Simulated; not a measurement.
Cell and atoms of amorphous Si24O49: The frame is taken from the quench, at a set temperature of 300 K (mean kinetic temperature of the stretch 343 K), run with the CHGNet potential and a short-range wall. O atoms were pushed apart under 1.9 Å during the dynamics, to hinder bonds among them. The volume is set by the preparation, not predicted. It is a model cell: composition and starting density were chosen by hand, and all elements were melted together. Formal charges leave 2 holes over. Levels lie close to the Fermi energy in this frame, and no moments were tried. The stretch lasted under a few ps.

```yaml
crystal:
  lattice:
    - [10.32743, 0.00000, 0.00000]
    - [0.00000, 10.32743, 0.00000]
    - [0.00000, 0.00000, 10.32743]
  atoms:
    - { symbol: Si, position: [0.32367, 0.01920, 0.08532] }
    - { symbol: Si, position: [0.40615, 0.36945, 0.81919] }
    - { symbol: Si, position: [0.81703, 0.79857, 0.10284] }
    - { symbol: Si, position: [0.54447, 0.44095, 0.58124] }
    - { symbol: Si, position: [0.47344, 0.91907, 0.40753] }
    - { symbol: Si, position: [0.56136, 0.10801, 0.19486] }
    - { symbol: Si, position: [0.90756, 0.57454, 0.90644] }
    - { symbol: Si, position: [0.18290, 0.89837, 0.33904] }
    - { symbol: Si, position: [0.01680, 0.71696, 0.64063] }
    - { symbol: Si, position: [0.58301, 0.82997, 0.69520] }
    - { symbol: Si, position: [0.83804, 0.97600, 0.63791] }
    - { symbol: Si, position: [0.28177, 0.82355, 0.73778] }
    - { symbol: Si, position: [0.92733, 0.16166, 0.85167] }
    - { symbol: Si, position: [0.08845, 0.50943, 0.12920] }
    - { symbol: Si, position: [0.98551, 0.11652, 0.40314] }
    - { symbol: Si, position: [0.52819, 0.80316, 0.99978] }
    - { symbol: Si, position: [0.31314, 0.60702, 0.96457] }
    - { symbol: Si, position: [0.85578, 0.07945, 0.11235] }
    - { symbol: Si, position: [0.65251, 0.67121, 0.47968] }
    - { symbol: Si, position: [0.70513, 0.37707, 0.80325] }
    - { symbol: Si, position: [0.22363, 0.12243, 0.83845] }
    - { symbol: Si, position: [0.95187, 0.67619, 0.35572] }
    - { symbol: Si, position: [0.44773, 0.20829, 0.41052] }
    - { symbol: Si, position: [0.17629, 0.32933, 0.34682] }
    - { symbol: O, position: [0.70715, 0.13087, 0.12624] }
    - { symbol: O, position: [0.43828, 0.47332, 0.69808] }
    - { symbol: O, position: [0.56412, 0.22082, 0.30630] }
    - { symbol: O, position: [0.88313, 0.02913, 0.78197] }
    - { symbol: O, position: [0.99725, 0.63221, 0.50214] }
    - { symbol: O, position: [0.54978, 0.54455, 0.46330] }
    - { symbol: O, position: [0.43475, 0.13565, 0.10272] }
    - { symbol: O, position: [0.91613, 0.09282, 0.26330] }
    - { symbol: O, position: [0.91371, 0.83767, 0.62668] }
    - { symbol: O, position: [0.68021, 0.94716, 0.64754] }
    - { symbol: O, position: [0.85732, 0.77385, 0.25301] }
    - { symbol: O, position: [0.99356, 0.62522, 0.77236] }
    - { symbol: O, position: [0.16258, 0.77404, 0.65227] }
    - { symbol: O, position: [0.23549, 0.96613, 0.20014] }
    - { symbol: O, position: [0.82012, 0.26442, 0.79217] }
    - { symbol: O, position: [0.92032, 0.17115, 0.00608] }
    - { symbol: O, position: [0.30167, 0.23714, 0.35489] }
    - { symbol: O, position: [0.08234, 0.78549, 0.33753] }
    - { symbol: O, position: [0.24848, 0.97782, 0.77719] }
    - { symbol: O, position: [0.27735, 0.72326, 0.86344] }
    - { symbol: O, position: [0.21390, 0.47123, 0.41029] }
    - { symbol: O, position: [0.10292, 0.01399, 0.41035] }
    - { symbol: O, position: [0.13444, 0.36738, 0.19603] }
    - { symbol: O, position: [0.64161, 0.68662, 0.64483] }
    - { symbol: O, position: [0.88380, 0.07648, 0.52427] }
    - { symbol: O, position: [0.99729, 0.56574, 0.25094] }
    - { symbol: O, position: [0.44581, 0.06174, 0.48052] }
    - { symbol: O, position: [0.57125, 0.80911, 0.44982] }
    - { symbol: O, position: [0.57669, 0.83362, 0.85087] }
    - { symbol: O, position: [0.32651, 0.23291, 0.78744] }
    - { symbol: O, position: [0.04949, 0.26307, 0.42417] }
    - { symbol: O, position: [0.21160, 0.60077, 0.08983] }
    - { symbol: O, position: [0.32102, 0.46094, 0.91483] }
    - { symbol: O, position: [0.65629, 0.80885, 0.08586] }
    - { symbol: O, position: [0.79080, 0.63686, 0.42106] }
    - { symbol: O, position: [0.56527, 0.33426, 0.86077] }
    - { symbol: O, position: [0.48138, 0.31025, 0.51920] }
    - { symbol: O, position: [0.08052, 0.18864, 0.80052] }
    - { symbol: O, position: [0.45911, 0.65503, 0.00301] }
    - { symbol: O, position: [0.87566, 0.69994, 0.99519] }
    - { symbol: O, position: [0.87297, 0.93627, 0.05226] }
    - { symbol: O, position: [0.40579, 0.88835, 0.04431] }
    - { symbol: O, position: [0.42563, 0.84585, 0.66246] }
    - { symbol: O, position: [0.68238, 0.41453, 0.65333] }
    - { symbol: O, position: [0.32372, 0.85615, 0.39292] }
    - { symbol: O, position: [0.54166, 0.96639, 0.26421] }
    - { symbol: O, position: [0.99589, 0.48330, 0.00424] }
    - { symbol: O, position: [0.76579, 0.50632, 0.87680] }
    - { symbol: O, position: [0.22639, 0.09065, 0.98908] }
```

All values below come from PBE, scalar-relativistic without spin-orbit coupling (plane waves to 420 eV, PAW). Sampling: the zone centre alone; Fermi-Dirac width 0.02 eV; no spin polarisation. One k-point is coarse where levels lie close to the Fermi energy, as here: forces can move by some tenths of an eV/Å on a denser mesh.

**Question.** What static pressure (without the ions' kinetic part) does the frame have on this sampling and cutoff?

**Answer.** -2.41 GPa

**Question.** Which atoms bear the largest forces, and how large is the r.m.s. force component?

**Answer.** Si5 (3.29 eV/Å along [-0.63, 0.55, -0.55]), Si19 (3.06 eV/Å along [-0.75, -0.12, 0.65]), Si8 (2.77 eV/Å along [0.50, 0.75, -0.43]), Si16 (2.63 eV/Å along [-0.30, -0.78, -0.55]), Si13 (2.60 eV/Å along [0.25, 0.45, -0.86]), O42 (2.54 eV/Å along [-0.62, -0.78, -0.06]), Si18 (2.50 eV/Å along [-0.14, 0.25, 0.96]), O29 (2.40 eV/Å along [0.43, 0.11, 0.89]). The r.m.s. component is 0.89 eV/Å.
